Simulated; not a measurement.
## A computed series for ZnSiP2: response to strain

Base system: ZnSiP2 in the chalcopyrite structure (space group I-42d, No. 122).

```
ZnSiP2
1.0
   -2.70926     2.70926     5.26983
    2.70926    -2.70926     5.26983
    2.70926     2.70926    -5.26983
Zn Si P
2 2 4
Cartesian
  0.00000   0.00000   0.00000
  0.00000   2.70926   2.63491
  0.00000   0.00000   5.26983
  2.70926   0.00000   2.63491
  1.26079   1.35463   6.58728
  1.35463  -1.26079   3.95237
  1.44847   1.35463   1.31746
  1.35463   3.97006  -1.31746
```

Strains are applied to the cell and any free atomic positions relax.

Method: DFT with PBE, PAW potentials and a 420 eV plane-wave cutoff, without spin-orbit coupling.

```
isotropic strain (%)  band gap (eV)
--------------------  -------------
-3                             1.13
-2.25                          1.19
-1.5                              ?
-0.75                          1.30
0                              1.36
```

Question: Fit E_g = E₀ + Dε (ε in %) to the rows shown and predict the withheld row.

Answer: Least squares on the printed values gives E₀ = 1.36 eV, D = 76.0 meV per % of strain (largest residual 0.00 eV); this predicts 1.25 eV, and the run gives 1.25 eV, in agreement.

Stability against distortions was not tested.
